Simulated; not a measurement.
Starting structure for the (100) surface of rock-salt TiC, Y on all Ti sites of the second plane (bottom of the slab: a bare face, its two planes held).

```yaml
crystal:
  lattice:
    - [3.06391, 0.00000, 0.00000]
    - [0.00000, 3.06391, 0.00000]
    - [0.00000, 0.00000, 27.50000]
  atoms:
    - { symbol: C, position: [0.00000, 0.00000, 0.29650] }
    - { symbol: Ti, position: [0.50000, 0.50000, 0.29650] }
    - { symbol: C, position: [0.50000, 0.50000, 0.37528] }
    - { symbol: Ti, position: [0.00000, 0.00000, 0.37528] }
    - { symbol: C, position: [0.00000, 0.00000, 0.45406] }
    - { symbol: Ti, position: [0.50000, 0.50000, 0.45406] }
    - { symbol: C, position: [0.50000, 0.50000, 0.53285] }
    - { symbol: Ti, position: [0.00000, 0.00000, 0.53285] }
    - { symbol: C, position: [0.00000, 0.00000, 0.61817] }
    - { symbol: Y, position: [0.50000, 0.50000, 0.61817] }
    - { symbol: C, position: [0.50000, 0.50000, 0.70350] }
    - { symbol: Ti, position: [0.00000, 0.00000, 0.70350] }
```

All values below come from PBE (plane waves to 420 eV, PAW).

Slab: 12 atoms, 11.2 Å thick at the start with caps and adatoms (thin: gaps and levels are the slab's own); k 12x12x1, smearing 0.1 eV, dipole-corrected; 4 atoms held, the rest relaxed; held to the start's symmetry, so lower structures may exist; no spin, no spin-orbit, no U. Held atoms (counted from 1): 1, 2, 3, 4.

Question: Which atoms move most when this structure relaxes, how far, and what energy is gained?

Answer: the energy falls by 0.41 eV; 1 C–Ti bonds broke. It is one candidate, not shown to be the stable structure of the face. Moves over a fifth of the largest (Å, atoms counted from 1):

```csv
atom,Δx,Δy,Δz
C9,0.00,0.00,0.75
C11,0.00,0.00,0.62
Ti12,0.00,0.00,0.42
Y10,0.00,0.00,0.25
```

Path of the relaxation:

| step | E − E_final (eV) | largest force component (eV/Å) |
|---|---|---|
| 1 | 0.412 | 1.346 |
| 2 | 0.297 | 0.537 |
| 4 | 0.239 | 0.498 |
| 5 | 0.136 | 0.627 |
| 6 | 0.043 | 0.475 |
| 7 | 0.001 | 0.080 |
| 9 | 0.000 | 0.011 |
| 10 | 0.000 | 0.011 |
